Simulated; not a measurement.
The parent structure is Si in the diamond structure (space group Fd-3m, No. 227; a = 5.434 Å). Axes: x, y, z lie along the cube axes.

Method: PBEsol, no spin-orbit coupling.

Strains are applied to the cell and any free atomic positions relax; under biaxial strain the out-of-plane vector relaxes too.

One change was made to it. Results:

| quantity | base | after |
|---|---|---|
| energy relative to the base (free energy F) | 0 meV/atom | +0.5 meV/atom |
| pressure (mean of the normal stresses, compression positive) | -0.01 GPa | -0.56 GPa |

Task: Name the change that was made.
A. biaxial strain +3.00 %, plane normal [001], relaxed out of plane
B. biaxial strain −1.50 %, plane normal [001], relaxed out of plane
C. biaxial strain +0.50 %, plane normal [001], relaxed out of plane
D. biaxial strain −2.50 %, plane normal [001], relaxed out of plane
E. biaxial strain +2.50 %, plane normal [001], relaxed out of plane

Result: C, biaxial strain +0.50 %, plane normal [001], relaxed out of plane. For comparison, the energy relative to the base in the other runs: biaxial strain +3.00 %, plane normal [001], relaxed out of plane gives +18 meV/atom; biaxial strain −2.50 %, plane normal [001], relaxed out of plane gives +14 meV/atom; biaxial strain −1.50 %, plane normal [001], relaxed out of plane gives +4.9 meV/atom; biaxial strain +2.50 %, plane normal [001], relaxed out of plane gives +13 meV/atom.

Whether these cells are dynamically stable was not tested.
